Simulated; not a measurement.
Unnamed-code run on YSF (P4/nmm, 6 atoms in the cell): self-consistent single point

Level of theory: PBEsol, default PAW files made with PBE (plane waves; the unnamed code).

The input file:

Unnamed-code input:
```yaml
crystal:
  lattice:
    - [3.76468900, 0.00000000, 0.00000000]
    - [0.00000000, 3.76468900, 0.00000000]
    - [0.00000000, 0.00000000, 6.81165100]
  atoms:
    - { symbol: Y, position: [0.00000000, 0.50000000, 0.22723000] }
    - { symbol: Y, position: [0.50000000, 0.00000000, 0.77277000] }
    - { symbol: S, position: [0.00000000, 0.50000000, 0.64557000] }
    - { symbol: S, position: [0.50000000, 0.00000000, 0.35443000] }
    - { symbol: F, position: [0.00000000, 0.00000000, 0.00000000] }
    - { symbol: F, position: [0.50000000, 0.50000000, 0.00000000] }
kpoints:
  mp_grid: { grid: [6, 6, 4] }
hamiltonian:
  xc: pbesol
  pseudopotentials: { kind: paw }
scf:
  occupations: { method: fixed }
output:
  forces: true
  eigenvalues: true
  stress: true
```

Output, abridged:

```
WARN basis.ecutwfc = 420 eV, the default
WARN dft: RAYON_NUM_THREADS=1 ignored (pool sized by the plan → 1); use --threads N
Pseudopotentials: kind: paw
Pseudopotential: Y, paw, valence charge 11
Pseudopotential: S, paw, valence charge 6
Pseudopotential: F, paw, valence charge 7
Crystal: 6 atoms, lattice volume = 96.541 Å³
Basis set: ecut = 420 eV, 1863 PW (Γ), exchange–correlation on 54×54×96 points (8 copies of the dense FFT grid, shifted against one another)
Bands: 30, of which v1, the nominal top of the filled ones, is band 24 counted from 1 (23 counted from 0)
Symmetry: 16 space group operations
Space group: P4/nmm (ITA 129), of the structure as read, at distance tolerance 4.6e-5 Å
k-points: 30 of 144
PAW frozen core: Y, regenerated for the run's functional, and the local potential with it
PAW frozen core: S, regenerated for the run's functional, and the local potential with it
PAW frozen core: F, regenerated for the run's functional, and the local potential with it
Initial density: superposition of atomic densities (neutral atoms: chi_scale 0, normalization atom), corrected by the library's trained network
Initial wavefunctions: pseudopotential atomic-orbital guess
Eigensolver: davidson
Functional: x = pbesol(κ = 0.804, μ = 0.12345679012345678), c = pbesol(β = 0.046)
SCF iter   1: F=—  HF=-10973.719873 eV  |F-HF|=—  |Δ(HF+E_count)|=         —  Δρ=1.20e-2  dr2=1.13e-1  ethr=1.77e-3  ⟨swp⟩=5.0  Hψ=3381  notcnv=0  defer=98
all-band conjugate gradients solve this SCF's bands
preconditioner: auto → Resta (q_TF=auto, 2.428 Å⁻¹)
SCF iter   2: F=—  HF=-10973.690718 eV  |F-HF|=—  |Δ(HF+E_count)|=   2.92e-2  Δρ=3.31e-3  dr2=6.97e-3  ethr=2.35e-4  ⟨swp⟩=2.0  Hψ=1850  notcnv=0  defer=119
SCF iter   3: F=—  HF=-10973.689904 eV  |F-HF|=—  |Δ(HF+E_count)|=   8.14e-4  Δρ=1.27e-3  dr2=1.26e-3  ethr=1.45e-5  ⟨swp⟩=2.0  Hψ=1269  notcnv=0  defer=120
SCF iter   4: F=—  HF=-10973.690053 eV  |F-HF|=—  |Δ(HF+E_count)|=   1.49e-4  Δρ=6.42e-4  dr2=4.26e-4  ethr=2.62e-6  ⟨swp⟩=1.0  Hψ=847  notcnv=0  defer=119
SCF iter   5: F=—  HF=-10973.690073 eV  |F-HF|=—  |Δ(HF+E_count)|=   2.04e-5  Δρ=1.52e-4  dr2=2.45e-5  ethr=8.87e-7  ⟨swp⟩=2.0  Hψ=1267  notcnv=0  defer=72
SCF iter   6: F=—  HF=-10973.690072 eV  |F-HF|=—  |Δ(HF+E_count)|=   7.00e-7  Δρ=1.90e-5  dr2=5.23e-7  ethr=5.10e-8  ⟨swp⟩=2.0  Hψ=1267  notcnv=0  defer=53
SCF iter   7: F=-10973.690073 eV  HF=-10973.690073 eV  |F-HF|=4.01e-9  |Δ(HF+E_count)|=   2.19e-7  Δρ=3.01e-6  dr2=8.62e-9  ethr=2.08e-10  ⟨swp⟩=10.0  Hψ=4444  notcnv=0
SCF 1 converged in 7 iterations: F = -10973.690073 eV  dr2 = 8.62e-9
SCF converged after 7 iterations
Free energy (F): -10973.690073 eV
Harris-Foulkes:  -10973.690073 eV  (|F-HF|=4.01e-9)
Internal energy: -10973.690073 eV  (E = F + TS)
E sigma→0 (E₀):  -10973.690073 eV
Fermi energy:    9.610325 eV
--- Per-component energies (eV) ---
  E_band       = -197.310023
  E_kinetic    = 1238.444617
  E_local      = -2541.040806  (includes V_loc(G=0)·N_el)
  E_nonlocal   = 306.103855
  E_hartree    = 914.726673
  E_xc         = -697.618951
  E_vxc        = -780.171205  (∫ρ·V_xc dr)
  E_paw        = -7102.066691  (= ΣΔE_a)
  E_vpaw       = -250.103532  (= ΣTr[D̂ρ^β])
  E_aug_tail   = 0.004087  (compensation charges beyond the density's cutoff)
  E_ewald      = -3092.749187
  E_core_change = 0.506329  (= ΣΔE_core)
  E_smearing   = -0.000000  (= −TS)
  E_closure    = 0.000000  (closes the sum)
  Σ components = -10973.690073   (vs F -10973.690073, Δ=0.00e0)
--- Forces (eV/Å), atoms counted from 1 ---
  atom   1  Y      0.00000000     0.00000000    -0.01838437
  atom   2  Y      0.00000000     0.00000000     0.01838437
  atom   3  S      0.00000000     0.00000000    -0.12813816
  atom   4  S      0.00000000     0.00000000     0.12813816
  atom   5  F      0.00000000     0.00000000     0.00000000
  atom   6  F      0.00000000     0.00000000     0.00000000
  max |Σ_I F_I| component: 4.34e-18 eV/Å
--- Stress (GPa, compression-positive) ---
       -2.276258       0.000000       0.000000
        0.000000      -2.276258       0.000000
        0.000000       0.000000      -2.234548
  P = ⅓ Tr σ = -2.2624 GPa (-22.624 kbar)
  The stress holds the Pulay correction. Without it, at fixed plane waves, as pw.x and ABINIT print it: P = -2.5306 GPa
--- Band table (eV; the first three rows and the last of 30) ---
  k-point 0: bands = ["-32.2140", "-32.1959", "-14.9272", "-13.8124", "-12.1869", "-12.1719", "-12.1719", "-12.1209", "-12.1209", "-11.7042", "-2.4427", "-1.5293", "3.2594", "3.2594", "3.6751", "3.8124", "5.0902", "5.0902", "6.5955", "7.9227", [...]
  k-point 1: bands = ["-32.2130", "-32.1969", "-14.9252", "-13.8124", "-12.2227", "-12.1683", "-12.1683", "-12.1246", "-12.1246", "-11.6671", "-2.5072", "-1.4372", "3.2610", "3.2610", "3.5518", "3.8080", "5.0773", "5.0773", "6.8115", "7.9700", [...]
  k-point 2: bands = ["-32.2118", "-32.1981", "-14.9232", "-13.8124", "-12.2543", "-12.1639", "-12.1639", "-12.1290", "-12.1290", "-11.6341", "-2.5631", "-1.3526", "3.2629", "3.2629", "3.4338", "3.8034", "5.0649", "5.0649", "7.0878", "8.0195", [...]
  k-point 29: bands = ["-32.1748", "-32.1748", "-14.5842", "-14.5842", "-12.3390", "-12.3390", "-12.2274", "-12.2274", "-11.7667", "-11.7667", "-1.5324", "-1.5324", "2.8323", "2.8323", "4.0142", "4.0142", "5.3255", "5.3255", "5.9931", "5.9931", [...]
```

The run converged in 7 iterations.

The starting cell comes from a database of computed structures (which also holds hypothetical and non-ambient phases and stackings), without a prior relaxation at this level. Its lattice was rescaled by a random factor within 2.5 % of one. The unnamed code's pressure includes its estimate of the finite-basis (Pulay) stress.
